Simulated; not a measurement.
A structure of fluorite-type NiSi2 (0 0 1) on silicon (0 0 1), As on 1 of 2 substrate sites at each interface (film strained to the substrate, faces as cut) off equilibrium:

```
CELL_PARAMETERS angstrom
      7.73575     0.00000    -0.01388
      0.00000     3.86787    -0.05534
      3.17032    -0.10285    27.45953
ATOMIC_POSITIONS crystal
  Si 0.48573 0.91348 0.06197
  Si 0.96324 0.90622 0.06147
  As 0.23880 0.08711 0.02261
  Si 0.74545 0.05721 0.01206
  Si 0.68299 0.43349 0.16246
  Si 0.18371 0.43498 0.16106
  Si 0.45623 0.42068 0.11204
  Si 0.95059 0.41560 0.11186
  Si 0.39267 0.95450 0.26133
  Si 0.89397 0.95488 0.26133
  Si 0.16373 0.94375 0.21116
  Si 0.66321 0.94280 0.21192
  Si 0.60329 0.47354 0.36116
  Si 0.10251 0.47339 0.36070
  Si 0.37315 0.46367 0.31117
  Si 0.87309 0.46362 0.31111
  Si 0.31156 0.99663 0.45964
  Si 0.81509 0.98726 0.46134
  Si 0.08210 0.98142 0.41023
  Si 0.58382 0.98196 0.41107
  As 0.51938 0.49152 0.55728
  Si 0.02980 0.47684 0.56246
  Si 0.28661 0.50610 0.50904
  Si 0.80112 0.49238 0.51092
  Ni 0.09345 0.77659 0.78934
  Ni 0.57720 0.76614 0.77984
  Ni 0.36426 0.29303 0.68346
  Ni 0.88786 0.27066 0.69267
  Ni 0.00603 0.83496 0.97486
  Ni 0.51045 0.84344 0.97774
  Ni 0.30566 0.30757 0.88051
  Ni 0.79098 0.27681 0.87621
  Si 0.85864 0.75965 0.73997
  Si 0.34568 0.76400 0.73552
  Si 0.11579 0.25768 0.73724
  Si 0.60454 0.25593 0.73393
  Si 0.13682 0.12360 0.63543
  Si 0.65373 0.12686 0.64592
  Si 0.90100 0.71949 0.63981
  Si 0.40423 0.76415 0.63745
  Si 0.77477 0.80737 0.92914
  Si 0.27717 0.81651 0.93026
  Si 0.02344 0.33381 0.92956
  Si 0.52764 0.34411 0.93277
  Si 0.06734 0.28483 0.83612
  Si 0.56246 0.27029 0.83159
  Si 0.81457 0.77668 0.83057
  Si 0.32271 0.79847 0.83484
```

Method: PBE (plane waves to 420 eV, PAW). Scalar-relativistic, without spin–orbit coupling; the runs are not spin-polarised. Its k-point mesh 4×7×1, Fermi–Dirac width 0.05 eV.

### Question
What forces act on the atoms (eV/Å, in the order given), and what is the pressure?

### Answer
| atom | Fx | Fy | Fz |
|---|---|---|---|
| Si1 | 0.078 | -0.618 | 0.871 |
| Si2 | -0.125 | -0.571 | 0.759 |
| As3 | 0.026 | 0.707 | -0.517 |
| Si4 | 0.032 | 0.328 | 0.334 |
| Si5 | 0.017 | 0.005 | -0.057 |
| Si6 | -0.017 | -0.010 | -0.044 |
| Si7 | -0.020 | 0.086 | -0.110 |
| Si8 | 0.028 | 0.043 | -0.103 |
| Si9 | 0.024 | 0.035 | 0.011 |
| Si10 | -0.019 | 0.014 | -0.012 |
| Si11 | -0.025 | -0.022 | -0.022 |
| Si12 | 0.018 | -0.037 | 0.044 |
| Si13 | 0.002 | 0.031 | -0.030 |
| Si14 | 0.013 | 0.008 | -0.023 |
| Si15 | -0.011 | -0.070 | 0.024 |
| Si16 | -0.008 | -0.027 | -0.022 |
| Si17 | -0.079 | 0.021 | -0.008 |
| Si18 | -0.042 | -0.064 | -0.122 |
| Si19 | 0.003 | 0.029 | -0.010 |
| Si20 | 0.064 | -0.043 | 0.067 |
| As21 | 0.302 | -0.331 | 0.678 |
| Si22 | -0.029 | -0.231 | 0.686 |
| Si23 | 0.082 | 0.190 | -0.335 |
| Si24 | 0.006 | 0.107 | -0.084 |
| Ni25 | -0.328 | -0.156 | -0.402 |
| Ni26 | 0.322 | -0.256 | 0.841 |
| Ni27 | 0.220 | -0.592 | 0.574 |
| Ni28 | -0.077 | -0.703 | 0.013 |
| Ni29 | 0.166 | 0.329 | -0.135 |
| Ni30 | -0.275 | 0.352 | -0.305 |
| Ni31 | -0.272 | -0.050 | 0.460 |
| Ni32 | 0.089 | 0.422 | 0.811 |
| Si33 | 0.193 | 0.252 | -0.275 |
| Si34 | 0.107 | 0.340 | -0.337 |
| Si35 | -0.120 | 0.235 | 0.452 |
| Si36 | -0.136 | 0.183 | 0.146 |
| Si37 | 0.213 | 0.623 | -0.726 |
| Si38 | -0.050 | 0.732 | -0.968 |
| Si39 | -0.347 | -0.048 | -0.151 |
| Si40 | -0.230 | -0.189 | -0.461 |
| Si41 | -0.111 | -0.432 | -0.458 |
| Si42 | 0.201 | -0.075 | 0.201 |
| Si43 | 0.034 | -0.207 | -0.116 |
| Si44 | 0.082 | -0.331 | -0.304 |
| Si45 | 0.173 | -0.044 | -0.296 |
| Si46 | 0.073 | 0.262 | -0.357 |
| Si47 | -0.166 | -0.087 | 0.128 |
| Si48 | -0.080 | -0.141 | -0.311 |

Pressure: 0.92 GPa.
